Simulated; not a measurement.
**Co: uniaxial strain ε_xx = +0.62 %**

Base system: Co in the hcp (Mg type) structure (space group P6_3/mmc, No. 194; a = 2.4936 Å, c = 4.0367 Å; ferromagnetic; relaxed with 0.1 eV smearing). Axes: x lies along a and z along c of the hexagonal cell.

Perturbation: uniaxial strain ε_xx = +0.62 %, all other strain components held at zero; the atoms relax in the strained cell.

All numbers come from PBE (plane waves to 420 eV, PAW, no spin-orbit coupling), earlier PAW set. Settings: 26×26×14 k-points, 0.1 eV Fermi–Dirac smearing.

```json
[
 {"quantity": "shortest interatomic distance", "base": "2.479 Å", "changed": "2.481 Å", "shift": "+0.002 Å"},
 {"quantity": "energy relative to the base (free energy F)", "base": "0 meV/atom", "changed": "+0.5 meV/atom", "shift": "+0.5 meV/atom"},
 {"quantity": "band gap", "base": "zero", "changed": "zero", "shift": "–"},
 {"quantity": "magnetic state", "base": "ferromagnetic", "changed": "ferromagnetic", "shift": "–"},
 {"quantity": "largest site moment", "base": "1.69 μB", "changed": "1.69 μB", "shift": "+0.005 μB"},
 {"quantity": "stress (xx, yy, zz, yz, xz, xy; compression positive)", "base": "–", "changed": "(-2.1, -1.0, -0.7, 0.0, 0.0, 0.0) GPa", "shift": "–"}
]
```

The magnetic state is the one reached from the starting moments; the real material's order can differ, and small cells can't hold many antiferromagnetic ones. No phonon test of stability was made.

The program is a first-principles code.
